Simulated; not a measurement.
Results of r²SCAN+SOC (plane waves, PAW) for cubic perovskite LaAlO3 (cubic high-temperature phase).

Run with plane-wave cutoff 560 eV, 10×10×10 k mesh, Fermi–Dirac smearing 0.01 eV, PAW data made under PBE.

Results at a series of volumes:

| V (Å³/atom) | E − E_lowest (meV/atom) | P (GPa) |
|---|---|---|
| 10.209 | 28.85 | 14.95 |
| 10.426 | 12.38 | 9.44 |
| 10.643 | 2.99 | 4.48 |
| 10.860 | 0.00 | 0.01 |
| 11.078 | 2.76 | -4.01 |
| 11.295 | 10.71 | -7.65 |
| 11.512 | 23.32 | -10.92 |

### Question
Estimate the bulk modulus from the pressures at 10.643 and 11.078 Å³/atom, and compare it with a fit to all energies.

### Answer
B = −V dP/dV. Between V = 10.643 and 11.078 Å³/atom, dP/dV = (-4.01 − (4.48))/(11.078 − 10.643) = -19.5 GPa per Å³/atom; at the midpoint 10.861 Å³/atom this gives B ≈ 212 GPa. The third-order Birch–Murnaghan fit gives V0 = 10.861 Å³/atom, B0 = 212 GPa, B′ = 4.2, which lies within 1 % of that estimate.

Measured, for comparison: bulk modulus 215 ± 4 GPa (room temperature, no zero-point or thermal correction, cubic phase above 14 GPa, extrapolated to zero pressure; as tabulated in Guennou et al. (2011), arXiv:1105.1276). Computed less measured: bulk modulus -1.4 % (inside the measured uncertainty).

Note: the relaxation could not lower the start's symmetry, so the cell can be a saddle point above a distorted one.

Computed values are for the static lattice.
